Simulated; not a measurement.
zinc blende AlP, (110) cell, strained to Si -1.0% (held in plane at the lattice of Si strained by -1 %): strain -1.66 and -1.73 % in plane, +1.12 % along the normal after relaxing.

```yaml
crystal:
  lattice:
    - [3.83035, 0.00000, 0.00000]
    - [0.00000, 5.41268, 0.00000]
    - [0.00000, 0.00000, 3.93842]
  atoms:
    - { symbol: Al, position: [0.00000, 0.99781, 0.00000] }
    - { symbol: P, position: [0.50000, 0.25219, 0.00000] }
    - { symbol: Al, position: [0.50000, 0.49781, 0.50000] }
    - { symbol: P, position: [0.00000, 0.75219, 0.50000] }
```

Methods: PBE (plane waves to 420 eV, PAW); HSE06 (plane waves to 420 eV, PAW). Geometries and values that name no level are of the first. Scalar-relativistic, without spin–orbit coupling; PBE gaps are too small against experiment. Its k-point mesh 8×6×8, Fermi–Dirac width 0.01 eV. HSE06 ran on meshes of its own (5×4×5); its edges and gaps are taken over the mesh and over extra points off it, mostly where PBE has its edges.

All levels ran on one geometry.

```csv
level,mesh,gap (eV),valence edge over the mean potential (eV),conduction edge (eV)
PBE,8×6×8,1.40,2.93,4.33
HSE06,5×4×5,…,…,…
```

Task: Some entries are withheld; supply them.

Result: 
- HSE06, gap (eV): 2.09
- HSE06, valence edge over the mean potential (eV): 2.45
- HSE06, conduction edge (eV): 4.53
